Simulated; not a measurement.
Question: Name crystals whose Tc at μ* = 0.13 lies between 1.25 and 1.95 K and whose mean free path at 300 K lies between 5.1 and 7.9 nm, by PBEsol, DFPT electron-phonon coupling, linearised Boltzmann equation.

Answer: Many crystals can fit; among those computed here:
- PtGa2 (Fm-3m): 1.92 K, 7.7 nm
- MoIr (Pmma): 1.43 K, 7.9 nm

Metals; harmonic phonons alone scatter; means over directions. Tc is from the anisotropic Migdal-Eliashberg equations; μ* is a chosen number, and for metals of groups 4 to 10 Tc can lie well above the measured one. The mean free path is weighted by the current that each state carries. Halving the electron mesh moves these values by up to 4 %; q meshes are mostly untested. Spin-orbit coupling is left out.

Formula and space group known from diffraction (Crystallography Open Database), not checked to be the room-temperature form: MoIr (Pmma), PtGa2 (Fm-3m). The missing spin-orbit coupling matters most for MoIr (Pmma), PtGa2 (Fm-3m).
